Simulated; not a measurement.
BAsO$_{4}$ (space group I-4, No. 82)

```cif
data_AsBO4
_chemical_formula_sum 'B1 As1 O4'
_space_group_name_H-M_alt 'P 1'
_space_group_IT_number 1
_cell_length_a 4.66141
_cell_length_b 4.66141
_cell_length_c 4.66141
_cell_angle_alpha 122.128
_cell_angle_beta 122.128
_cell_angle_gamma 86.352
loop_
_space_group_symop_operation_xyz
  'x, y, z'
loop_
_atom_site_label
_atom_site_type_symbol
_atom_site_fract_x
_atom_site_fract_y
_atom_site_fract_z
_atom_site_occupancy
B1 B 0.25000 0.75000 0.50000 1
As1 As 0.00000 0.00000 0.00000 1
O1 O 0.14372 0.02624 0.43562 1
O2 O 0.97376 0.40937 0.11747 1
O3 O 0.59063 0.70810 0.56438 1
O4 O 0.29190 0.85628 0.88253 1
```

Computed with plane-wave PAW DFT at the PBEsol level (unnamed code 420 eV), no SOC. Settings: 10×10×10 k-points, 0.05 eV Fermi–Dirac smearing.

```yaml
volume_per_atom: 11.53 Å³
density: 3.59 g/cm³
band_gap: 4.59 eV, indirect, N → Γ
electron_mass: 0.60 mₑ along c, 0.69 mₑ across
Lowest conduction-band minima above the VBM: Γ 4.59 eV
total_energy: -1201.556 eV/atom (σ→0; compares only within this code and set-up)
```

Effective masses come from finite differences of ±0.01 Å⁻¹. No phonon test of stability was made.
